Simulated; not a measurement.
## What Pb on a Cu site, symmetric start does to CuCl

The reference is a 16-atom supercell of CuCl in the zinc blende structure (space group F-43m, No. 216; a = 5.357 Å) at its relaxed geometry.

Modification: one Cu atom is replaced by Pb, atoms relaxed at fixed cell.

The values are results of r2SCAN, without spin-orbit coupling, not measurements. k-mesh 4×4×4 (Γ-centred); smearing 0.01 eV (Fermi–Dirac).

The pressure goes from zero to 6.7 GPa and the energy gained by relaxation amounts to 4.12 eV. The largest displacement of a host atom from its site in the perfect cell comes out as 0.38 Å and the mean distance from the defect site to its nearest host atoms grows by 0.38 Å, from 2.32 Å to 2.70 Å.

The cell is small, so the values are those of an ordered compound at a high defect concentration; dilute-limit values will differ. The mesh was chosen for an insulator and is coarse for the gapless case. The defect started on the symmetric site and kept its symmetry, so it may sit on a saddle. Seeded moments were not kept for Pb on a Cu site. No Hubbard U is applied and the magnetic state is the run's own (Cu7PbCl8 magnetic); other magnetic orders, which need larger cells, were not tried and can change the gap. Spin-polarised in the final run: Pb on a Cu site; the other runs are not. The defect cell is spin-polarised and ends with 0.5 μB, a fractional moment that hangs on the mesh and smearing.
